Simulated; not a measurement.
Start from TlBr in the CsCl type structure (space group Pm-3m, No. 221; a = 4.0532 Å). Axes: x, y, z lie along the cube axes.

Calculations: PBE (plane waves to 420 eV, PAW, without spin-orbit coupling).

For the base:

The valley order is X along ⟨100⟩ 1.99 eV; R along ⟨111⟩ 2.35 eV and the shortest interatomic distance comes out as 6.633 bohr.

It is then changed as follows: tensor shear ε_xy = +0.57 % (engineering shear γ = 0.0114), atoms relaxed at fixed cell.

Problem. What does the calculation give for the valley order and shortest interatomic distance after the change?

Solution. The valley order (the lowest conduction-band minima on the path, energy above the VBM, named in the base's zone) becomes X along [100] 1.99 eV; X along [001] 1.99 eV; R along [111] 2.32 eV (base: X along ⟨100⟩ 1.99 eV; R along ⟨111⟩ 2.35 eV); the shortest interatomic distance decreases by 0.025 bohr, from 6.633 bohr to 6.608 bohr.

Spin-orbit coupling, missing from the scalar runs, can matter with Tl. The levels and masses belong to the bands next to the band gap. The cells carry an imposed strain or load. Whether these cells are dynamically stable was not tested.

The program is a first-principles code.
